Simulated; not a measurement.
Band offset of CaO/NaF (001) on CaO by the potential line-up, from a (001) superlattice of 6 layers of CaO and 6 of NaF (both in the rock salt type), in-plane lattice that of CaO; the cell holds Ca6O6Na6F6. Offsets are the edge of NaF less that of CaO.

Methods: PBE (plane waves to 420 eV, PAW); r2SCAN (plane waves to 500 eV, PAW); HSE06 (plane waves to 420 eV, PAW). Geometries and values that name no level are of the first. Scalar-relativistic, without spin–orbit coupling; PBE gaps are too small against experiment. Its k-point mesh 7×7×1, Fermi–Dirac width 0.01 eV. HSE06 ran on meshes of its own (6×6×4); its edges and gaps are taken over the mesh and over extra points off it, mostly where PBE has its edges.

```csv
quantity (eV),CaO,NaF
valence edge over the bulk's mean potential (HSE06),2.710,-3.179
conduction edge over the same (HSE06),8.023,4.813
```

In the superlattice the mean electrostatic potential energy in NaF lies +2.190 eV against that in CaO (PBE).

Problem. Work out the offsets and the type of alignment.

Solution. Valence: -3.179 − (2.710) + (+2.190) = -3.70 eV. Conduction: 4.813 − (8.023) + (+2.190) = -1.02 eV. The junction is type II (staggered).
